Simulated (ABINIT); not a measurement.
A self-consistent single point of HgI2 (Cmc2_1, 6 atoms in the cell) with ABINIT.

Method of the run: PBEsol, norm-conserving pseudopotentials (PseudoDojo nc-sr-04 PBEsol standard) (plane waves; ABINIT).

The change in words: lattice scaled by 0.98. Reference geometry:
```xyz
6
Lattice="2.4666 -3.7021 0.0000 2.4666 3.7021 0.0000 0.0000 0.0000 13.9043" Properties=species:S:1:pos:R:3 pbc="T T T"
Hg     2.4666    -1.1588     0.0174
Hg     2.4666     1.1588     6.9695
I      2.4666    -0.7600     8.7750
I      2.4666     0.7600     1.8229
I      2.4666     3.0730     5.1577
I      2.4666    -3.0730    12.1098
```

Reference input (self-consistent single point, DFT, PBEsol, plane waves, norm-conserving pseudopotentials (PseudoDojo nc-sr-04 PBEsol standard)): pseudos = [Hg.upf, I.upf]; ecut = 35 Ha; ixc = -116133; occopt = 1; ngkpt = 4 4 1; nshiftk = 1; shiftk = 0 0 0; potentials = PseudoDojo nc-sr-04 PBEsol standard; nband = 38; kptopt = 1; nstep = 80; tolvrs = 1e-11. This run's input differs from it in these lines:

```diff
@@ -5,5 +5,5 @@
 rprim
-         2.4665670000   -3.7021090000    0.0000000000
-         2.4665670000    3.7021090000    0.0000000000
-         0.0000000000    0.0000000000   13.9042820000
+         2.4172360000   -3.6280670000    0.0000000000
+         2.4172360000    3.6280670000    0.0000000000
+         0.0000000000    0.0000000000   13.6261960000
 natom 6
```

The program printed (abridged):

```
--- !BeginCycle
solver: {iscf: 7, nstep: 80, nline: 4, wfoptalg: 0, }
tolerances: {tolvrs: 1.00E-11, }
...

     iter   Etot(hartree)      deltaE(h)  residm     vres2
 ETOT  1  -382.69344579396    -3.827E+02 1.090E-01 6.671E+03
 ETOT  2  -384.04678492415    -1.353E+00 3.692E-02 9.321E+03
 ETOT  3  -384.89848799135    -8.517E-01 7.882E-03 7.720E+02
 ETOT  4  -384.94987655807    -5.139E-02 1.569E-03 1.945E+02
 ETOT  5  -384.96642732985    -1.655E-02 1.036E-03 6.078E+00
   [... 5 lines left out ...]
 ETOT 11  -384.96695203117    -6.298E-11 3.213E-05 6.829E-08
 ETOT 12  -384.96695203118    -1.285E-11 1.228E-05 1.518E-09
 ETOT 13  -384.96695203118    -2.387E-12 2.000E-05 4.735E-10
 ETOT 14  -384.96695203118     2.558E-12 7.666E-06 6.469E-12
 At SCF step   14       vres2   =  6.47E-12 < tolvrs=  1.00E-11 =>converged.

 Cartesian components of stress tensor (hartree/bohr^3)
  sigma(1 1)= -6.97761317E-06  sigma(3 2)=  0.00000000E+00
  sigma(2 2)= -6.89471918E-05  sigma(3 1)=  0.00000000E+00
  sigma(3 3)= -5.76779393E-05  sigma(2 1)=  0.00000000E+00

 ----iterations are completed or convergence reached----

 reduced coordinates (array xred) for    6 atoms
       0.656510000000      0.343490000000      0.001250000000
       0.343490000000      0.656510000000      0.501250000000
       0.602650000000      0.397350000000      0.631100000000
       0.397350000000      0.602650000000      0.131100000000
       0.084970000000      0.915030000000      0.370940000000
       0.915030000000      0.084970000000      0.870940000000
 cartesian forces (eV/Angstrom) at end:
   [... lines left out ...]
 Fermi (or HOMO) energy (hartree) =   0.05858   Average Vxc (hartree)=  -0.31104
   [... lines left out ...]
total_energy        : -3.84966952031178E+02
total_energy_eV     : -1.04754835051346E+04
band_energy         : -4.95085892504432E+01
...

-Cartesian components of stress tensor (GPa)         [Pressure=  1.3102E+00 GPa]
- sigma(1 1)= -2.05288432E-01  sigma(3 2)=  0.00000000E+00
- sigma(2 2)= -2.02849607E+00  sigma(3 1)=  0.00000000E+00
- sigma(3 3)= -1.69694327E+00  sigma(2 1)=  0.00000000E+00

 Calculation completed.
```

The run converged in 14 iterations. Against the reference run the free energy rises by 5.8 meV/atom, the pressure goes from -0.48 to 1.31 GPa, the largest force goes from 0.055 to 0.506 eV/Å and the gap on the mesh goes from 2.168 to 2.229 eV.

The starting cell comes from a database of computed structures (which also holds hypothetical and non-ambient phases and stackings), without a prior relaxation at this level. Its lattice was rescaled by a random factor within 2.5 % of one. For this run, on top of that: lattice scaled by 0.98. Spin-orbit coupling is off.

Cost on one core of a shared machine: roughly 4 min.
